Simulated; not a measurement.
```yaml
crystal:
  lattice:
    - [4.05376, 0.00000, 0.00000]
    - [-2.02688, 3.51066, 0.00000]
    - [0.00000, 0.00000, 28.75394]
  atoms:
    - { symbol: Zn, position: [0.00000, 0.00000, 0.99852] }
    - { symbol: S, position: [0.00000, 0.00000, 0.08051] }
    - { symbol: Zn, position: [0.33333, 0.66667, 0.10457] }
    - { symbol: S, position: [0.33333, 0.66667, 0.18671] }
    - { symbol: Zn, position: [0.66667, 0.33333, 0.21072] }
    - { symbol: S, position: [0.66667, 0.33333, 0.29287] }
    - { symbol: Zn, position: [0.00000, 0.00000, 0.31686] }
    - { symbol: S, position: [0.00000, 0.00000, 0.39898] }
    - { symbol: Zn, position: [0.33333, 0.66667, 0.42289] }
    - { symbol: Se, position: [0.33333, 0.66667, 0.50922] }
    - { symbol: Zn, position: [0.66667, 0.33333, 0.53799] }
    - { symbol: Se, position: [0.66667, 0.33333, 0.62422] }
    - { symbol: Zn, position: [0.00000, 0.00000, 0.65304] }
    - { symbol: Se, position: [0.00000, 0.00000, 0.73929] }
    - { symbol: Zn, position: [0.33333, 0.66667, 0.76815] }
    - { symbol: Se, position: [0.33333, 0.66667, 0.85438] }
    - { symbol: Zn, position: [0.66667, 0.33333, 0.88323] }
    - { symbol: Se, position: [0.66667, 0.33333, 0.96943] }
```

Values marked by level come from PBE (plane waves to 420 eV, PAW); r2SCAN (plane waves to 500 eV, PAW); HSE06 (plane waves to 420 eV, PAW); HSE06 with spin-orbit coupling (plane waves to 420 eV, PAW). Geometries and values that name no level are of the first. Values not marked SOC have no spin–orbit coupling; PBE gaps are too small against experiment. Its k-point mesh 9×9×1, Fermi–Dirac width 0.01 eV. HSE06 ran on meshes of its own (6×6×1, 6×6×2); its edges and gaps are taken over the mesh and over extra points off it, mostly where PBE has its edges.

Question: This cell holds two materials in layers. Name them, and give its gap and band alignment.

Answer: A (111) superlattice of 4 double layers of ZnS and 5 of ZnSe (both in the zinc blende type), in-plane lattice that of ZnSe; the cell holds Zn9S4Se5. Offsets are the edge of ZnSe less that of ZnS.
strain of bulk ZnS held on this lattice, in plane and along the normal: +5.31 %, then -2.85 %
PBE gap of the superlattice over the mesh and listed points off it: 1.16 eV
slope of the mean potential energy in ZnS: -0.8 MV/cm × e
slope of the mean potential energy in ZnSe: +0.7 MV/cm × e
HSE06 gap of the superlattice over the mesh and listed points off it: 2.25 eV
r2SCAN gap of the superlattice over the mesh and listed points off it: 1.69 eV
HSE06+SOC gap of the superlattice over the mesh and listed points off it: 2.11 eV
valence offset, ZnSe less ZnS (PBE): +0.35 eV
valence offset, ZnSe less ZnS (HSE06 edges on the PBE line-up): +0.41 eV
conduction offset, ZnSe less ZnS (HSE06 edges on the PBE line-up): +0.05 eV
